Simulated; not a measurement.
Bi2Se3, stacking variants

The parent structure is Bi₂Se₃ in the Bi2Te3 type structure (space group R-3m, No. 166; a = 4.144 Å, c = 28.445 Å (hexagonal axes)).

Each stacking is fully relaxed; a/√3 is a third of the long diagonal of a hexagonal layer's cell, and shifts in brackets are in units of the in-plane vectors.

Levels (PAW, earlier PAW set): PBE-D3(BJ) (420 eV, scalar-relativistic without spin-orbit coupling); r2SCAN+rVV10 (500 eV, without spin-orbit coupling).

The base cell above is that of PBE-D3(BJ); each level relaxes its own structures.

```tsv
case	shift of the gap caused by the change, PBE-D3(BJ)	shift of the gap caused by the change, r2SCAN+rVV10
one layer a cell, next layer not shifted, start P-3m1	+0.19 eV	?
one layer a cell, next layer shifted by a/√3 one way, start R-3m	+0.44 eV	+0.33 eV
two layers a cell, second shifted by a/√3 one way, start P-3m1	+0.25 eV	+0.17 eV
two layers a cell, second turned by 180° and not shifted, start P6_3/mmc	+0.42 eV	+0.32 eV
two layers a cell, second turned by 180° and shifted by a/√3 one way, start P6_3mc	+0.12 eV	?
```

Q: Some entries are withheld; estimate them.

A: 
- one layer a cell, next layer not shifted, start P-3m1, shift of the gap caused by the change, r2SCAN+rVV10: +0.14 eV
- two layers a cell, second turned by 180° and shifted by a/√3 one way, start P6_3mc, shift of the gap caused by the change, r2SCAN+rVV10: +0.07 eV

PBE-D3(BJ) lies above r2SCAN+rVV10 in every row, by 0.05 eV to 0.11 eV. They put the cases in the same order.

Spin-orbit coupling, missing from the scalar runs, can matter with Bi. Stability against distortions was not tested. The zero or small gap of Bi2Se3 can change with the level of theory.
